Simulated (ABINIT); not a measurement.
# Input and output of a self-consistent single point for KYTe2 (R3m, 4 atoms in the cell) (ABINIT)

Method of the run: LDA (PW92), norm-conserving pseudopotentials (PseudoDojo nc-sr-04 LDA standard) (plane waves; ABINIT).

This input was run:

```
# KYTe2, PseudoDojo nc-sr-04 LDA standard
pp_dirpath "./"
pseudos "K.upf, Y.upf, Te.upf"
acell 8.5952096669 8.5952096669 8.5952096669 Angstrom
rprim
         0.2622883020    0.1514322534    0.9530336402
        -0.2622883020    0.1514322534    0.9530336402
         0.0000000000   -0.3028644118    0.9530336553
natom 4
ntypat 3
znucl 19 39 52
typat 1 2 3 3
xcart
         0.0000000000    0.0000004099   12.3372952540
         0.0000000000    0.0000000000    0.0000000000
         0.0000000000    0.0000002150    6.4714432159
         0.0000000000    0.0000006015   18.1031287841
      Angstrom
ecut 41
ixc 7
occopt 3
tsmear 0.05 eV
nband 34
kptopt 1
ngkpt 3 3 3
nshiftk 1
shiftk 0 0 0
nstep 50
tolvrs 1.0e-11
prtwf 0
prtden 0
enunit 2
```

Output, abridged:

```
 Symmetries : space group R3 m (#160); Bravais hR (rhombohedral)

 -outvars: echo values of preprocessed input variables --------
            acell      1.6242592325E+01  1.6242592325E+01  1.6242592325E+01 Bohr
             ecut      4.10000000E+01 Hartree
           enunit           2
              ixc           7
         kptrlatt        3    0    0      0    3    0      0    0    3
          kptrlen      2.55614518E+01
            natom           4
            nband          34
            ngfft          96      96      96
             nkpt           6
            nstep          50
             nsym           6
           ntypat           3
           occopt           3
            rprim      2.6228830200E-01  1.5143225340E-01  9.5303364020E-01
                      -2.6228830200E-01  1.5143225340E-01  9.5303364020E-01
                       0.0000000000E+00 -3.0286441180E-01  9.5303365530E-01
          spgroup         160
           tolvrs      1.00000000E-11
           tsmear      1.83746627E-03 Hartree
            typat      1  2  3  3
             xred      5.0203499997E-01  5.0203499997E-01  5.0203499998E-01
                      -4.3700228621E-12 -4.3700228621E-12  8.7400457242E-12
                       2.6333899998E-01  2.6333899998E-01  2.6333900000E-01
                       7.3666099996E-01  7.3666099996E-01  7.3666099997E-01
            znucl       19.00000   39.00000   52.00000

== DATASET  1 ==================================================================

 Exchange-correlation functional for the present dataset will be:
  LDA: Perdew-Wang 92 LSD fit to Ceperley-Alder data - ixc=7
 Citation for XC functional:
  J.P.Perdew and Y.Wang, PRB 45, 13244 (1992)

 Real(R)+Recip(G) space primitive vectors, cartesian coordinates (Bohr,Bohr^-1):
 R(1)=  4.2602420  2.4596524 15.4797369  G(1)=  0.1173642  0.0677603  0.0215335
 R(2)= -4.2602420  2.4596524 15.4797369  G(2)= -0.1173642  0.0677603  0.0215335
 R(3)=  0.0000000 -4.9193032 15.4797371  G(3)=  0.0000000 -0.1355205  0.0215335
 Unit cell volume ucvol=  9.7324623E+02 bohr^3
 Angles (23,13,12)=  3.04117706E+01  3.04117706E+01  3.04117706E+01 degrees

 getcut: wavevector=  0.0000  0.0000  0.0000  ngfft=  96  96  96
         ecut(hartree)=     41.000   => boxcut(ratio)=   2.05087

12 -1012 2 -1 2170                            pspcod,pspxc,lmax,lloc,mmax
     nproj     2     2     2     0

12 -1012 2 -1 1724                            pspcod,pspxc,lmax,lloc,mmax
     nproj     2     2     2     0

12 -1012 3 -1 1278                            pspcod,pspxc,lmax,lloc,mmax
     nproj     3     2     2     2

   5.15226944E+03                                ecore*ucvol(ha*bohr**3)

_setup2: Arith. and geom. avg. npw (full set) are   12204.926   12204.913

--- !BeginCycle
solver: {iscf: 7, nstep: 50, nline: 4, wfoptalg: 0, }
tolerances: {tolvrs: 1.00E-11, }
...

     iter   Etot(hartree)      deltaE(h)  residm     vres2
 ETOT  1  -278.78249569268    -2.788E+02 1.016E+00 6.344E+02
 ETOT  2  -280.09189604607    -1.309E+00 3.749E-02 7.918E+02
 ETOT  3  -280.09964592948    -7.750E-03 2.722E-02 1.912E+02
 ETOT  4  -280.10079888934    -1.153E-03 3.595E-03 1.483E+01
 ETOT  5  -280.10087417818    -7.529E-05 1.385E-03 1.085E+00
 ETOT  6  -280.10088131705    -7.139E-06 5.026E-04 6.906E-02
   [... 6 lines left out ...]
 ETOT 13  -280.10088264309    -7.333E-12 7.250E-06 2.556E-08
 ETOT 14  -280.10088264308     9.948E-12 2.281E-06 5.890E-10
 ETOT 15  -280.10088264308     3.979E-13 1.967E-06 7.833E-11
 ETOT 16  -280.10088264307     7.390E-12 6.138E-07 1.218E-11
 ETOT 17  -280.10088264309    -1.779E-11 5.342E-07 3.349E-12

 At SCF step   17       vres2   =  3.35E-12 < tolvrs=  1.00E-11 =>converged.

 Cartesian components of stress tensor (hartree/bohr^3)
  sigma(1 1)=  8.91099019E-05  sigma(3 2)=  6.39790304E-13
  sigma(2 2)=  8.91099042E-05  sigma(3 1)=  0.00000000E+00
  sigma(3 3)=  1.06534818E-04  sigma(2 1)=  0.00000000E+00

 ----iterations are completed or convergence reached----

 reduced coordinates (array xred) for    4 atoms
       0.502034999971      0.502034999971      0.502034999984
      -0.000000000004     -0.000000000004      0.000000000009
       0.263338999983      0.263338999983      0.263338999996
       0.736660999961      0.736660999961      0.736660999974
 cartesian forces (eV/Angstrom) at end:
    1     -0.00000000000000    -0.00000000264923    -0.07970434136662
    2     -0.00000000000000     0.00000000216792     0.06522382618809
    3     -0.00000000000000     0.00000001020298     0.30696560875571
    4     -0.00000000000000    -0.00000000972168    -0.29248509357718
 frms,max,avg= 1.2595712E-01 3.0696561E-01   0.000E+00  0.000E+00 -1.150E-08 e/A
 length scales= 16.242592325172 16.242592325172 16.242592325172 bohr
              =  8.595209666900  8.595209666900  8.595209666900 angstroms
 Fermi (or HOMO) energy (hartree) =   0.15680   Average Vxc (hartree)=  -0.33316
 Eigenvalues (hartree) for nkpt=   6  k points:
 kpt#   1, nband= 34, wtk=  0.03704, kpt=  0.0000  0.0000  0.0000 (reduced coord)
  -1.43790   -1.16926   -1.16926   -1.16900   -1.16878   -1.16878   -1.16791   -1.16791
  -1.16770   -1.16741   -1.16741   -0.95755   -0.70376   -0.70145   -0.70145   -0.36008
  -0.35769   -0.35769   -0.25365   -0.22690    0.01544    0.07727    0.07727    0.11853
   0.13284    0.13284    0.20763    0.20763    0.20964    0.22804    0.27489    0.27489
   0.27724    0.33108
      occupation numbers for kpt#   1
   2.00000    2.00000    2.00000    2.00000    2.00000    2.00000    2.00000    2.00000
   2.00000    2.00000    2.00000    2.00000    2.00000    2.00000    2.00000    2.00000
   2.00000    2.00000    2.00000    2.00000    2.00000    2.00000    2.00000    2.00000
   2.00000    2.00000    0.00000    0.00000    0.00000    0.00000    0.00000    0.00000
   0.00000    0.00000
 prteigrs : prtvol=0 or 1, do not print more k-points.

 Fermi (or HOMO) energy (eV) =   4.26672   Average Vxc (eV)=  -9.06569
 Eigenvalues (   eV  ) for nkpt=   6  k points:
 kpt#   1, nband= 34, wtk=  0.03704, kpt=  0.0000  0.0000  0.0000 (reduced coord)
 -39.12720  -31.81727  -31.81727  -31.81011  -31.80416  -31.80416  -31.78048  -31.78048
 -31.77464  -31.76673  -31.76673  -26.05626  -19.15020  -19.08756  -19.08756   -9.79841
  -9.73330   -9.73330   -6.90215   -6.17416    0.42015    2.10273    2.10273    3.22526
   3.61471    3.61471    5.64979    5.64979    5.70461    6.20540    7.48005    7.48005
   7.54400    9.00924
 prteigrs : prtvol=0 or 1, do not print more k-points.

--- !EnergyTerms
comment             : Components of total free energy in Hartree
kinetic             :  1.35060494089658E+02
hartree             :  7.70223878286314E+01
xc                  : -6.25375980892078E+01
Ewald energy        : -1.54198688169979E+02
psp_core            :  5.29390124233084E+00
local_psp           : -2.31659801025891E+02
non_local_psp       : -4.90815784962794E+01
internal            : -2.80100882620737E+02
'-kT*entropy'       : -2.23498298990495E-08
total_energy        : -2.80100882643087E+02
total_energy_eV     : -7.62193263712585E+03
band_energy         : -3.46126751566547E+01
...

-Cartesian components of stress tensor (GPa)         [Pressure= -2.7926E+00 GPa]
- sigma(1 1)=  2.62170339E+00  sigma(3 2)=  1.88232774E-08
- sigma(2 2)=  2.62170345E+00  sigma(3 1)=  0.00000000E+00
- sigma(3 3)=  3.13436202E+00  sigma(2 1)=  0.00000000E+00

 Calculation completed.
```

The run converged in 17 iterations.

The starting cell comes from a database of computed structures (which also holds hypothetical and non-ambient phases and stackings), without a prior relaxation at this level. Its lattice was rescaled by up to half a per cent. One atom was moved a little off its site on purpose.

Cost on one core of a shared machine: roughly 5 min.
